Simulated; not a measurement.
Here is the system:

```xyz
5
Lattice="3.9896 0.0000 0.0000 0.0000 3.9896 0.0000 0.0000 0.0000 3.9668" Properties=species:S:1:pos:R:3 pbc="T T T"
K      0.0000     0.0000     0.0000
Nb     1.9948     1.9948     1.9834
O      0.0000     1.9948     1.9834
O      1.9948     0.0000     1.9834
O      1.9948     1.9948     0.0000
```

These are PBEsol with spin-orbit coupling, rigid bands (plane waves, PAW) values and carry that method's errors. Condition of this run: uniaxial stress zz = 2 GPa (compression positive) (the target of the relaxation). Cell: cell and atoms relaxed with PBEsol, then loaded as said. Symmetry holds the atoms in the centrosymmetric perovskite structure, without the ferroelectric displacements that real KNbO₃ has at room temperature; the 300 K below enters only through the carriers' occupations.

Problem. What conductivity effective mass do dilute holes have at 300 K?

Solution. 1.89 (x), 1.89 (y), 2.3 (z) mₑ.

Problem. Predict the electron conductivity mass (n e² τ/σ) at 300 K, by direction if it differs.

Solution. 0.45 (x), 0.45 (y), 0.47 (z) mₑ.

Problem. And the band gap?

Solution. 1.49 eV at this level; semilocal functionals usually fall short of the measured gap.

Rigid bands, one relaxation time for all states, no polarons.
